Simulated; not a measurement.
Cell of (GaSb)7/(HgS)7 zinc blende (110) superlattice on GaSb (HgS held in this type, which need not be the stable form) (the substrate's cell is 0.3 % off cubic on its mesh, so the two in-plane strains differ), relaxed at this level with a, b, angles of the cell held:

```yaml
crystal:
  lattice:
    - [4.39963, 0.00000, 0.00000]
    - [0.00000, 6.20110, 0.00000]
    - [0.00000, 0.00000, 29.73986]
  atoms:
    - { symbol: Ga, position: [0.00000, 0.96794, 0.99599] }
    - { symbol: Sb, position: [0.50000, 0.21549, 0.00067] }
    - { symbol: Ga, position: [0.50000, 0.46312, 0.07393] }
    - { symbol: Sb, position: [0.00000, 0.71454, 0.07098] }
    - { symbol: Ga, position: [0.00000, 0.96278, 0.14571] }
    - { symbol: Sb, position: [0.50000, 0.21395, 0.14730] }
    - { symbol: Ga, position: [0.50000, 0.46417, 0.22062] }
    - { symbol: Sb, position: [0.00000, 0.71523, 0.22062] }
    - { symbol: Ga, position: [0.00000, 0.96278, 0.29552] }
    - { symbol: Sb, position: [0.50000, 0.21395, 0.29393] }
    - { symbol: Ga, position: [0.50000, 0.46312, 0.36730] }
    - { symbol: Sb, position: [0.00000, 0.71454, 0.37025] }
    - { symbol: Ga, position: [0.00000, 0.96794, 0.44524] }
    - { symbol: Sb, position: [0.50000, 0.21549, 0.44056] }
    - { symbol: Hg, position: [0.50000, 0.51777, 0.50862] }
    - { symbol: S, position: [0.00000, 0.77597, 0.51285] }
    - { symbol: Hg, position: [0.00000, 0.05277, 0.58349] }
    - { symbol: S, position: [0.50000, 0.28211, 0.58346] }
    - { symbol: Hg, position: [0.50000, 0.54765, 0.65195] }
    - { symbol: S, position: [0.00000, 0.78216, 0.65112] }
    - { symbol: Hg, position: [0.00000, 0.04669, 0.72062] }
    - { symbol: S, position: [0.50000, 0.28143, 0.72062] }
    - { symbol: Hg, position: [0.50000, 0.54765, 0.78929] }
    - { symbol: S, position: [0.00000, 0.78216, 0.79011] }
    - { symbol: Hg, position: [0.00000, 0.05277, 0.85775] }
    - { symbol: S, position: [0.50000, 0.28211, 0.85778] }
    - { symbol: Hg, position: [0.50000, 0.51777, 0.93262] }
    - { symbol: S, position: [0.00000, 0.77597, 0.92838] }
```

Method: PBE (plane waves to 420 eV, PAW). No spin–orbit coupling. Its k-point mesh 7×5×1, Fermi–Dirac width 0.01 eV.

Question: Give the plane-averaged electrostatic potential energy of an electron along the normal (the smooth PAW potential), about its mean over the cell.

Answer: 
| z (Å) | V (eV) |
|---|---|
| 0.000 | -1.96 |
| 0.297 | -1.31 |
| 0.595 | 0.35 |
| 1.041 | 2.58 |
| 1.338 | 1.55 |
| 1.636 | -0.47 |
| 1.933 | -1.74 |
| 2.379 | -1.72 |
| 2.677 | -0.40 |
| 2.974 | 1.72 |
| 3.271 | 2.85 |
| 3.717 | 0.36 |
| 4.015 | -1.36 |
| 4.312 | -2.04 |
| 4.610 | -1.69 |
| 5.056 | 0.74 |
| 5.353 | 2.55 |
| 5.651 | 2.20 |
| 5.948 | 0.13 |
| 6.245 | -1.48 |
| 6.691 | -1.96 |
| 6.989 | -0.99 |
| 7.286 | 0.95 |
| 7.584 | 2.64 |
| 8.030 | 1.01 |
| 8.327 | -0.94 |
| 8.625 | -1.94 |
| 8.922 | -1.90 |
| 9.368 | 0.10 |
| 9.665 | 2.23 |
| 9.963 | 2.71 |
| 10.260 | 0.89 |
| 10.706 | -1.61 |
| 11.004 | -2.00 |
| 11.301 | -1.38 |
| 11.599 | 0.25 |
| 11.896 | 2.19 |
| 12.342 | 1.61 |
| 12.639 | -0.38 |
| 12.937 | -1.68 |
| 13.234 | -1.95 |
| 13.680 | -0.44 |
| 13.978 | 1.59 |
| 14.275 | 2.34 |
| 14.573 | 0.21 |
| 15.019 | -2.85 |
| 15.316 | -2.80 |
| 15.613 | -1.17 |
| 15.911 | 2.07 |
| 16.357 | 4.00 |
| 16.654 | 1.77 |
| 16.952 | -1.42 |
| 17.249 | -2.85 |
| 17.695 | -1.90 |
| 17.993 | 0.96 |
| 18.290 | 3.38 |
| 18.587 | 2.50 |
| 18.885 | -0.64 |
| 19.331 | -2.91 |
| 19.628 | -2.39 |
| 19.926 | -0.03 |
| 20.223 | 2.97 |
| 20.669 | 2.29 |
| 20.967 | -0.90 |
| 21.264 | -2.71 |
| 21.561 | -2.80 |
| 22.007 | 0.27 |
| 22.305 | 3.17 |
| 22.602 | 3.21 |
| 22.900 | 0.38 |
| 23.346 | -2.77 |
| 23.643 | -2.72 |
| 23.941 | -0.99 |
| 24.238 | 2.17 |
| 24.535 | 3.47 |
| 24.981 | -0.28 |
| 25.279 | -2.50 |
| 25.576 | -2.90 |
| 25.874 | -1.71 |
| 26.320 | 2.92 |
| 26.617 | 4.12 |
| 26.915 | 2.47 |
| 27.212 | -0.84 |
| 27.658 | -2.99 |
| 27.955 | -2.45 |
| 28.253 | -0.15 |
| 28.550 | 2.21 |
| 28.996 | 0.81 |
| 29.294 | -1.04 |
| 29.591 | -1.91 |
